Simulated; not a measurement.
A structure of Si0.25Ge0.75 (zinc blende type, (110) cell of 16 atoms) strained to Ge (held in plane at the lattice of Ge; the alloy is one fixed pattern in a 16-atom cell, repeated, and so ordered) (the substrate's cell is 0.3 % off cubic on its mesh, so the two in-plane strains differ) off equilibrium:

```
CELL_PARAMETERS angstrom
      8.15529     0.00000     0.00000
      0.00000    11.50129     0.00000
      0.00000     0.00000     3.99039
ATOMIC_POSITIONS crystal
  Si 0.00000 0.00000 0.00000
  Ge 0.00000 0.50000 0.00000
  Ge 0.50000 0.00000 0.00000
  Ge 0.50000 0.50000 0.00000
  Ge 0.25000 0.12500 0.00000
  Ge 0.25000 0.62500 0.00000
  Si 0.75000 0.12500 0.00000
  Si 0.75000 0.62500 0.00000
  Ge 0.25000 0.25000 0.50000
  Ge 0.25000 0.75000 0.50000
  Ge 0.75000 0.25000 0.50000
  Ge 0.75000 0.75000 0.50000
  Ge 0.00000 0.37500 0.50000
  Si 0.00000 0.87500 0.50000
  Ge 0.50000 0.37500 0.50000
  Ge 0.50000 0.87500 0.50000
```

All values below come from PBE (plane waves to 420 eV, PAW). Scalar-relativistic, without spin–orbit coupling. Its k-point mesh 4×3×8, Fermi–Dirac width 0.01 eV.

Question: What forces act on the atoms (eV/Å, in the order given), and what is the pressure?

Answer: 
```tsv
atom	Fx	Fy	Fz
Si1	-0.320	-0.127	0.000
Ge2	-0.341	0.403	0.000
Ge3	0.339	0.395	0.000
Ge4	0.339	0.418	0.000
Ge5	-0.320	-0.404	0.000
Ge6	-0.015	-0.157	0.000
Si7	0.303	-0.360	0.000
Si8	0.016	-0.126	0.000
Ge9	-0.016	0.173	0.000
Ge10	-0.322	0.420	0.000
Ge11	0.014	-0.355	0.000
Ge12	0.324	-0.109	0.000
Ge13	-0.001	-0.169	0.000
Si14	-0.002	0.343	0.000
Ge15	0.002	-0.183	0.000
Ge16	0.001	-0.162	0.000
```

Pressure: -1.32 GPa.
